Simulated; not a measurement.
The reference is Pd in the fcc (Cu type) structure (space group Fm-3m, No. 225; a = 3.9428 Å). Axes: x, y, z lie along the cube axes.

All numbers come from an electronic-structure code, PBE, PAW, cutoff 420 eV, scalar-relativistic without spin-orbit coupling.

Strains are applied to the cell and any free atomic positions relax; under biaxial strain the out-of-plane vector relaxes too.

One change was made to it. Results:

```tsv
quantity	base	after
energy relative to the base (free energy F)	0 meV/atom	+0.3 meV/atom
pressure (mean of the normal stresses, compression positive)	0.0 GPa	0.4 GPa
volume per atom	15.32 Å³	15.28 Å³
```

Problem. Which of these changes matches the shifts?
(A) biaxial strain −0.52 %, plane normal [001], relaxed out of plane
(B) isotropic strain +3.16 %
(C) uniaxial strain ε_xx = −3.00 %

Solution. A, biaxial strain −0.52 %, plane normal [001], relaxed out of plane. For comparison, the energy relative to the base in the other runs: uniaxial strain ε_xx = −3.00 % gives +9.1 meV/atom; isotropic strain +3.16 % gives +63 meV/atom.

Without a gap, meshes like the base's 20×20×20 leave anisotropic stresses uncertain by several tenths of a GPa, and small strain energies with them. Stability against distortions was not tested. All final runs are without spin polarisation. Pd lies near a magnetic instability that expansion can trigger; it was not tested.
